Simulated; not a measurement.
Antifluorite Na₂O was calculated with revPBE (PAW).

Run with plane-wave cutoff 520 eV, 10×10×10 k mesh, Fermi–Dirac smearing 0.01 eV, scalar-relativistic PAW data made under PBE.

Response to compression and expansion:

```
V (Å³/atom)  P (GPa)  direct gap at Γ (eV)
-----------  -------  --------------------
14.339          2.83                 2.081
14.644          1.78                 2.000
14.949          0.83                 1.923
15.254         -0.02                 1.849
15.559         -0.78                 1.778
15.864         -1.47                 1.711
16.169         -2.09                 1.646
```

A straight line through the gaps at Γ against ln V gives a volume deformation potential dE_g(Γ)/d ln V of -3.6 eV: the gap at Γ widens under compression.
